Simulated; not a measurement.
Start from La (space group P6_3/mmc, No. 194; a = 3.6613 Å, c = 11.7179 Å).

Method: PBEsol/PAW, no SOC, earlier PAW set.

Base values:

The lattice parameter a comes out as 3.661 Å and the c/a ratio is 3.201.

Perturbation: cell and atoms relaxed at a pressure of 7 GPa.

Task: How does this affect the lattice parameter a?

Result: The lattice parameter a decreases by 0.2337 Å (3.661 Å → 3.428 Å).

Task: What does the calculation give for the c/a ratio after the change?

Result: The c/a ratio is 3.204, against 3.201 before. So small a difference is within what the k-mesh can shift, so c/a is unchanged to the accuracy of this calculation.

Load acts through the strain it causes; cell and atoms are relaxed under it. Stability against distortions was not tested. Competing high-pressure phases were not computed.
